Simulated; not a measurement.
## Ti, response to strain

Take Ti in the hcp (Mg type) structure (space group P6_3/mmc, No. 194; relaxed with 0.1 eV smearing) as the base.

```
Ti
1.0
    2.93639     0.00000     0.00000
   -1.46820     2.54299     0.00000
    0.00000     0.00000     4.64022
Ti
2
Direct
  0.66667   0.33333   0.75000
  0.33333   0.66667   0.25000
```

Cartesian axes are those of the cell as printed.

Strains are applied to the cell and any free atomic positions relax; under biaxial strain the out-of-plane vector relaxes too.

The values are results of r2SCAN (PAW, no spin-orbit coupling), not measurements.

Candidates:
(a) biaxial strain −1.00 %, plane normal [001], relaxed out of plane
(b) biaxial strain −0.50 %, plane normal [001], relaxed out of plane
(c) biaxial strain −2.50 %, plane normal [001], relaxed out of plane
(d) biaxial strain −1.50 %, plane normal [001], relaxed out of plane

Notes on the quantities. in-plane stress: mean in-plane stress (compression positive).

Order them by in-plane stress, lowest first.

(b) biaxial strain −0.50 %, plane normal [001], relaxed out of plane (+1.1 GPa), (a) biaxial strain −1.00 %, plane normal [001], relaxed out of plane (+2.2 GPa), (d) biaxial strain −1.50 %, plane normal [001], relaxed out of plane (+3.4 GPa), (c) biaxial strain −2.50 %, plane normal [001], relaxed out of plane (+5.8 GPa)

Whether these cells are dynamically stable was not tested. The final runs are not spin-polarised.
